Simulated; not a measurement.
## F on the Br site (F_Br) (orthorhombic CsPbBr3 host)

Method: PBE, PAW (plane waves to 420 eV). Cell: 80 sites, 2×1×2 repeats of a cell of 20 atoms; final energies on a 1×2×1 shifted mesh. Site at the start: the Br(1) site. Finite-size correction: monopole term and site-potential alignment. Dielectric constants: PBE linear response of the host. Host gap at this level: 2.12 eV. These values are not converged in cell size to better than tenths of an eV.  Spin–orbit coupling is left out, which matters for these heavy elements. Each state is the lowest found from its start.

Charges with a result: +1, 0, −1. Others weren't obtained, and one of them could lie lower, also by skipping a charge.

```tsv
charge	moment (μB)	point group	largest move off a lattice site (Å)	image correction with alignment (eV)
+1*	quenched	–	0.76	–
0	not spin-polarised	C1	0.76	0.00
−1*	1.0	C1	0.79	–
```

* At this level the carrier isn't localised at the defect: at charge +1 holes occupy the valence band; at charge −1 electrons occupy the conduction band. Such a state is shallow or no state of the defect, and this cell gives it no level.

Point groups are those of the whole cell at tolerances of 0.03 and 0.1 Å ("near" where only the looser one holds); none is given for unsettled states.

Starting moments that weren't kept: charge +1 began with 1 μB and ended with 0.0.

Flagged in the runs: a host whose relaxation on this sampling wasn't shown to rest, a strain field that reaches the edge of the cell.

All states together cost very roughly 4 core-hours.
